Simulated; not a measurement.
Rock-salt CsH, treated with PBEsol (plane waves, PAW).

Numerical settings: plane-wave cutoff 500 eV, 12×12×12 k mesh, gaussian smearing 0.02 eV, scalar-relativistic PAW data made under PBE.

Cell (relaxed at this level):

CsH is modelled in the cubic space group Fm-3m (No. 225), the rock salt structure, Pearson symbol cF8. Cell: a = b = c = 6.255 Å, α = β = γ = 90.00°. Cs on 4a has 6 H at 3.128 Å (octahedral). H on 4b sees 6 Cs at 3.128 Å (octahedral). (Neighbours: up to the widest gap in distance over summed covalent radii, below 1.35, at either atom; cation-cation and far metal-metal contacts left out.)
(The calculation used a cell of 2 atoms; values per cell refer to that cell.)

**Question.** Predict the band gap.

**Answer.** 
- band gap: 2.07 eV (on the SCF k mesh)

Note: the volume lies 6 % below that of the published cell.

Spin–orbit coupling is not included.

Static lattice: no zero-point or thermal effects.

It cost about 19 core-seconds (a rough figure) of CPU time.
